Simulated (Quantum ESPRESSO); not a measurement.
Habitual settings against a tight run: a (001) slab of Ca(CdAs)2 (cut from a parent of space group no. 164; 10 atoms in the cell)

Self-consistent single point.

```yaml
crystal:
  lattice:
    - [4.40902, 0.00000, 0.00000]
    - [-2.20451, 3.81833, 0.00000]
    - [0.00000, 0.00000, 23.48190]
  atoms:
    - { symbol: Ca, position: [0.00000, 0.00000, 0.40726] }
    - { symbol: Ca, position: [0.00000, 0.00000, 0.71414] }
    - { symbol: Cd, position: [0.33333, 0.66667, 0.29471] }
    - { symbol: Cd, position: [0.66667, 0.33333, 0.21293] }
    - { symbol: Cd, position: [0.33333, 0.66667, 0.60159] }
    - { symbol: Cd, position: [0.66667, 0.33333, 0.51981] }
    - { symbol: As, position: [0.33333, 0.66667, 0.48019] }
    - { symbol: As, position: [0.66667, 0.33333, 0.33433] }
    - { symbol: As, position: [0.33333, 0.66667, 0.78707] }
    - { symbol: As, position: [0.66667, 0.33333, 0.64121] }
```

Computed with LDA (PZ), GBRV 1.5 ultrasoft (LDA) pseudopotentials (plane waves; Quantum ESPRESSO 7.5).

Base settings: ecutwfc = 40 Ry; ecutrho = 200 Ry; occupations = smearing; smearing = cold; degauss = 0.0099958 Ry; potentials = {Ca: ca_lda_v1.uspp.F.UPF, Cd: cd_lda_v1.uspp.F.UPF, As: as_lda_v1.uspp.F.UPF}; K_POINTS = automatic 5 5 1 0 0 0; conv_thr = 1e-09 Ry; mixing_beta = 0.3.

Tight run (finer mesh or higher cutoff; not a proven limit): ecutwfc: 40 Ry → 56 Ry; ecutrho: 200 Ry → 280 Ry; conv_thr: 1e-09 Ry → 7.3e-11 Ry; K_POINTS: automatic 5 5 1 0 0 0 → automatic 7 7 1 0 0 0. It gave Fermi level (on the code's own zero) 2.57 eV; pressure averaged over the cell with its vacuum -3.22 GPa; largest force (vector length) 0.436 eV/Å.

Quick runs, as changes from the base:
- A: the base itself
- B: ecutwfc: 40 Ry → 24 Ry; ecutrho: 200 Ry → 120 Ry; conv_thr: 1e-09 Ry → 7.3e-05 Ry; K_POINTS: automatic 5 5 1 0 0 0 → automatic 1 1 1 0 0 0
- C: ecutwfc: 40 Ry → 38 Ry; ecutrho: 200 Ry → 304 Ry; smearing: cold → gauss; pseudopotentials: {Ca: ca_lda_v1.uspp.F.UPF, Cd: cd_lda_v1.uspp.F.UPF, As: as_lda_v1.uspp.F.UPF} → {Ca: Ca_pbe_v1.uspp.F.UPF, Cd: Cd.pbe-dn-rrkjus_psl.0.3.1.UPF, As: As.pbe-n-rrkjus_psl.0.2.UPF}; K_POINTS: automatic 5 5 1 0 0 0 → automatic 4 4 1 0 0 0; input_dft: default → pbesol [PBEsol]
- D: ecutwfc: 40 Ry → 20 Ry; ecutrho: 200 Ry → 100 Ry; K_POINTS: automatic 5 5 1 0 0 0 → automatic 2 2 1 0 0 0
- E: ecutwfc: 40 Ry → 55 Ry; ecutrho: 200 Ry → 440 Ry; degauss: 0.0099958 Ry → 0.019992 Ry; pseudopotentials: {Ca: ca_lda_v1.uspp.F.UPF, Cd: cd_lda_v1.uspp.F.UPF, As: as_lda_v1.uspp.F.UPF} → {Ca: Ca_pbe_v1.uspp.F.UPF, Cd: Cd.pbe-dn-rrkjus_psl.0.3.1.UPF, As: As.pbe-n-rrkjus_psl.0.2.UPF}; K_POINTS: automatic 5 5 1 0 0 0 → automatic 4 4 1 0 0 0; input_dft: default → pbesol [PBEsol]

Energies are extrapolated to zero smearing width, which holds to low order in the width alone (under cold and Methfessel-Paxton smearing the free energy itself is taken).

Dashes: energy of C, E, another energy zero.

† marks runs with another functional, U, potentials or spin treatment: their distance from the tight run is not a convergence error alone.

The count of work is k-points × plane waves × bands × iterations; it is no time. Core times come from one kind of shared machine and are given to one figure; runs under 30 s give none.

The starting cell comes from a database of computed structures (which also holds hypothetical and non-ambient phases and stackings), without a prior relaxation at this level. The slab is cut from that crystal, and its faces are unrelaxed. Its lattice was rescaled in the plane by a random factor within 2.5 % of one. Spin polarisation is off, though cut faces can carry moments; the slab shows no gap. The two faces of this cut differ, and no dipole correction was used.

```
run  energy less tight (meV/atom)  largest miss in a force vector (eV/Å)  count of work / tight  core time / tight (rough)
---  ----------------------------  -------------------------------------  ---------------------  -------------------------
A                            20.0                                  0.041                   0.39                        0.5
B                          1937.1                                  4.279                  0.029                       0.09
C†                              –                                  0.239                   0.17                        0.3
D                          1131.5                                  0.890                  0.056                        0.1
E†                              –                                  0.188                   0.34                        0.6
```

Among the runs at the tight run's level, the energy misses run from 20.0 to 1937.1 meV/atom.

Left out of this page: 1 run of the series outside the window shown, repeating another row's setting, or not comparable.
